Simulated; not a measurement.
A relaxation of the atoms of RbCdF3 (cubic perovskite, Pm-3m, lowered to P4mm by moving one atom; 5 atoms in the cell, lattice held fixed) with the program.

Method: LDA (PW92), default PAW files made with PBE (plane waves).

The change in words: one atom moved by 0.15 angstrom; relax: default → atoms; relax.f_tol: default → 0.02 eV/Å. Reference geometry:
```yaml
crystal:
  lattice:
    - [4.41171, 0.00000, 0.00000]
    - [0.00000, 4.41171, 0.00000]
    - [0.00000, 0.00000, 4.41171]
  atoms:
    - { symbol: Rb, position: [0.00000, 0.00000, 0.00000] }
    - { symbol: Cd, position: [0.50000, 0.50000, 0.50000] }
    - { symbol: F, position: [0.00000, 0.50000, 0.50000] }
    - { symbol: F, position: [0.50000, 0.00000, 0.50000] }
    - { symbol: F, position: [0.50000, 0.50000, 0.00000] }
```

Reference input (self-consistent single point, DFT, LDA (PW92), plane waves, default PAW files made with PBE): basis.ecutwfc = 420 eV; kpoints.mp_grid.grid = 6 6 6; hamiltonian.xc = lda; hamiltonian.pseudopotentials = {kind: paw} (the program's default PAW files); scf.occupations.method = fixed. This run's input differs from it in these lines:

```diff
@@ -6,3 +6,3 @@
   atoms:
-    - { symbol: Rb, position: [0.000000, 0.000000, 0.000000] }
+    - { symbol: Rb, position: [0.000000, 0.000000, 0.034000] }
     - { symbol: Cd, position: [0.500000, 0.500000, 0.500000] }
@@ -20,2 +20,4 @@
   occupations: { method: fixed }
+relax:
+  f_tol: 0.02
 output:
```

The program printed (abridged):

```
   [... SCF lines of the steps left out ...]
relax step   1: F+E_penalty+E_count = -13673.66328839 eV  Δ(F+E_penalty+E_count) = +0.000e0 eV  max|allowed force component| = 1.218e-1 eV/Å  Δτ_max = 0.0000 Å  (6 SCF iters, dr2 threshold 1.00e-5 eV, accepted)
relax step   2: F+E_penalty+E_count = -13673.66861290 eV  Δ(F+E_penalty+E_count) = -5.325e-3 eV  max|allowed force component| = 7.101e-2 eV/Å  Δτ_max = 0.0669 Å  (6 SCF iters, dr2 threshold 9.27e-7 eV, accepted)
relax step   3: F+E_penalty+E_count = -13673.66904567 eV  Δ(F+E_penalty+E_count) = -4.328e-4 eV  max|allowed force component| = 2.858e-2 eV/Å  Δτ_max = 0.0062 Å  (5 SCF iters, accepted)
relax step   4: F+E_penalty+E_count = -13673.66956360 eV  Δ(F+E_penalty+E_count) = -5.179e-4 eV  max|allowed force component| = 2.930e-3 eV/Å  Δτ_max = 0.0354 Å  (6 SCF iters, accepted)
the relaxation is at rest under the 8 symmetry operations that the run kept from its start: a minimum is not shown …
Free energy (F): -13673.669564 eV
Internal energy: -13673.669564 eV  (E = F + TS)
E sigma→0 (E₀):  -13673.669564 eV
Fermi energy:    4.077282 eV
--- Forces (eV/Å), atoms counted from 1 ---
  atom   1  Rb    -0.00000000     0.00000000    -0.00288628
  atom   2  Cd     0.00000000     0.00000000    -0.00030444
  atom   3  F      0.00000000     0.00000000     0.00172840
  atom   4  F      0.00000000     0.00000000     0.00172840
  atom   5  F     -0.00000000     0.00000000    -0.00004907
--- Stress (GPa, compression-positive) ---
       -3.758121       0.000000      -0.000000
   [... lines left out ...]
  F+E_penalty+E_count = -13673.66956360 eV   max|allowed force component| = 2.930e-3 eV/Å
  atoms:
    - { symbol: Rb, position: [-9.031128718831142e-35, 0.0, 0.009388704191350421] }
    - { symbol: Cd, position: [0.5, 0.5, 0.5069304972024226] }
    - { symbol: F, position: [2.428309534670609e-35, 0.5, 0.5054941107924067] }
    - { symbol: F, position: [0.5, 0.0, 0.5054941107924067] }
    - { symbol: F, position: [0.5, 0.5, 0.0066925770214135444] }
```

The run converged. 

Summary of the result:
- Free energy E − TS (on the zero of these files): -13673.6696 eV
- Top of the valence band (on the code's own zero): 4.08 eV
- Gap on the k-point mesh: 2.91 eV
- Pressure: -3.76 GPa
- Largest force (vector length): 0.003 eV/Å
- Relaxation steps: 4

The starting cell comes from a database of computed structures (which also holds hypothetical and non-ambient phases and stackings), without a prior relaxation at this level. Its lattice was rescaled by up to half a per cent. For this run, on top of that: one atom moved by 0.15 angstrom. The relaxation keeps the symmetry of its start, so its end need not be a minimum. The program's pressure includes its estimate of the finite-basis (Pulay) stress. Without the estimate this run gives -4.37 GPa.

Cost on one core of a shared machine: roughly 30 s.

Keys are those of the program.
